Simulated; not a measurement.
```yaml
crystal:
  lattice:
    - [7.00722, 0.00000, 0.00000]
    - [-3.50361, 6.06843, 0.00000]
    - [0.00000, 0.00000, 30.50500]
  atoms:
    - { symbol: Te, position: [0.33374, 0.16687, 0.30354] }
    - { symbol: Te, position: [0.33333, 0.66667, 0.30268] }
    - { symbol: Te, position: [0.83313, 0.16687, 0.30354] }
    - { symbol: Te, position: [0.83313, 0.66626, 0.30354] }
    - { symbol: Mo, position: [0.16816, 0.33631, 0.36262] }
    - { symbol: Mo, position: [0.16816, 0.83184, 0.36262] }
    - { symbol: Mo, position: [0.66667, 0.33333, 0.36322] }
    - { symbol: Mo, position: [0.66369, 0.83184, 0.36262] }
    - { symbol: Te, position: [0.33133, 0.16567, 0.42227] }
    - { symbol: Te, position: [0.33333, 0.66667, 0.42348] }
    - { symbol: Te, position: [0.83433, 0.16567, 0.42227] }
    - { symbol: Te, position: [0.83433, 0.66867, 0.42227] }
    - { symbol: Co, position: [0.88817, 0.77633, 0.50234], spin: 1.7 }
    - { symbol: Co, position: [0.88817, 0.11183, 0.50234], spin: 1.7 }
    - { symbol: Co, position: [0.88883, 0.44441, 0.50402], spin: 1.7 }
    - { symbol: Co, position: [0.22286, 0.77714, 0.50335], spin: 1.7 }
    - { symbol: Co, position: [0.22367, 0.11183, 0.50234], spin: 1.7 }
    - { symbol: Co, position: [0.22286, 0.44573, 0.50335], spin: 1.7 }
    - { symbol: Co, position: [0.55427, 0.77714, 0.50335], spin: 1.7 }
    - { symbol: Co, position: [0.55559, 0.11117, 0.50402], spin: 1.7 }
    - { symbol: Co, position: [0.55559, 0.44441, 0.50402], spin: 1.7 }
    - { symbol: Co, position: [0.77836, 0.88918, 0.56888], spin: 1.7 }
    - { symbol: Co, position: [0.77783, 0.22217, 0.56963], spin: 1.7 }
    - { symbol: Co, position: [0.77783, 0.55567, 0.56963], spin: 1.7 }
    - { symbol: Co, position: [0.11082, 0.88918, 0.56888], spin: 1.7 }
    - { symbol: Co, position: [0.11082, 0.22164, 0.56888], spin: 1.7 }
    - { symbol: Co, position: [0.11086, 0.55543, 0.56985], spin: 1.7 }
    - { symbol: Co, position: [0.44457, 0.88914, 0.56985], spin: 1.7 }
    - { symbol: Co, position: [0.44433, 0.22217, 0.56963], spin: 1.7 }
    - { symbol: Co, position: [0.44457, 0.55543, 0.56985], spin: 1.7 }
    - { symbol: Co, position: [0.88889, 0.77778, 0.63830], spin: 1.7 }
    - { symbol: Co, position: [0.88889, 0.11111, 0.63830], spin: 1.7 }
    - { symbol: Co, position: [0.88889, 0.44444, 0.63844], spin: 1.7 }
    - { symbol: Co, position: [0.22222, 0.77778, 0.63840], spin: 1.7 }
    - { symbol: Co, position: [0.22222, 0.11111, 0.63830], spin: 1.7 }
    - { symbol: Co, position: [0.22222, 0.44444, 0.63840], spin: 1.7 }
    - { symbol: Co, position: [0.55556, 0.77778, 0.63840], spin: 1.7 }
    - { symbol: Co, position: [0.55556, 0.11111, 0.63844], spin: 1.7 }
    - { symbol: Co, position: [0.55556, 0.44444, 0.63844], spin: 1.7 }
    - { symbol: Co, position: [0.77778, 0.88889, 0.70500], spin: 1.7 }
    - { symbol: Co, position: [0.77778, 0.22222, 0.70500], spin: 1.7 }
    - { symbol: Co, position: [0.77778, 0.55556, 0.70500], spin: 1.7 }
    - { symbol: Co, position: [0.11111, 0.88889, 0.70500], spin: 1.7 }
    - { symbol: Co, position: [0.11111, 0.22222, 0.70500], spin: 1.7 }
    - { symbol: Co, position: [0.11111, 0.55556, 0.70511], spin: 1.7 }
    - { symbol: Co, position: [0.44444, 0.88889, 0.70511], spin: 1.7 }
    - { symbol: Co, position: [0.44444, 0.22222, 0.70500], spin: 1.7 }
    - { symbol: Co, position: [0.44444, 0.55556, 0.70511], spin: 1.7 }
```

All values below come from PBE+D3(BJ) (plane waves to 420 eV, PAW). No spin–orbit coupling; with elements this heavy it can move edges by tenths of an eV. Its k-point mesh 6×6×1, Fermi–Dirac width 0.05 eV. A dipole correction is on.

Problem. Name the layers and their stacking, and give its binding and band alignment.

Solution. Co-slab (3×3) on MoTe2 (2×2), started at antiparallel, no shift (MoTe2 trigonal-prismatic (1H); layers strained to one cell; started ferromagnetic); the local minimum reached from a spacing of 2.9 Å, and another start can end elsewhere.
The step of the vacuum level across the stack (top less bottom) is +1.03 eV, the in-plane strain of Co-slab against the same thin slab relaxed alone comes out as -4.5 % and the interaction energy of the frozen layers is -107.1 meV/Å². The interaction energy without the D3 term at this geometry is -34.2 meV/Å² and the work functions of the lower and upper faces comes out as 4.21 and 5.24 eV. The estimate of the barrier from a rigid shift of the sheet's edges is withheld, since binding this strong or this close can mix the sheet's bands with the metal's and the work function of the free Co-slab face is 5.19 eV. The electron barrier by the Schottky–Mott rule, from the layers frozen as in the stack is 1.54 eV.
